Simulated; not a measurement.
Start of a relaxation of ZrO2-1T on ZrO2-1T:

```xyz
6
Lattice="3.2660 0.0000 0.0000 -1.6330 2.8284 0.0000 0.0000 0.0000 25.9560" Properties=species:S:1:pos:R:3 pbc="T T T"
O      1.6330     0.9428     9.0000
Zr     0.0000     0.0000    10.2139
O      0.0000     1.8856    11.4278
O      1.6330     0.9428    14.5278
Zr     0.0000     0.0000    15.7417
O      0.0000     1.8856    16.9556
```

The numbers are results of PBE+D3(BJ) (plane waves to 420 eV, PAW), not measurements. Scalar-relativistic, without spin–orbit coupling. Its k-point mesh 12×12×1, Fermi–Dirac width 0.01 eV. A dipole correction is on.

Held fixed: the whole cell; free forces relaxed under 0.012 eV/Å.

What does it relax into, and how much energy is released?

The energy falls by 1.865 eV, and the end has space group P-3m1, which the start had and the run cannot lower; the largest move of an atom within the cell is 0.694 Å (O1).

```xyz
6
Lattice="3.2660 0.0000 0.0000 -1.6330 2.8284 0.0000 0.0000 0.0000 25.9560" Properties=species:S:1:pos:R:3 pbc="T T T"
O      1.6330     0.9428     9.6936
Zr     0.0000     0.0000    10.6613
O      0.0000     1.8856    11.6262
O      1.6330     0.9428    14.3294
Zr     0.0000     0.0000    15.2943
O      0.0000     1.8856    16.2620
```
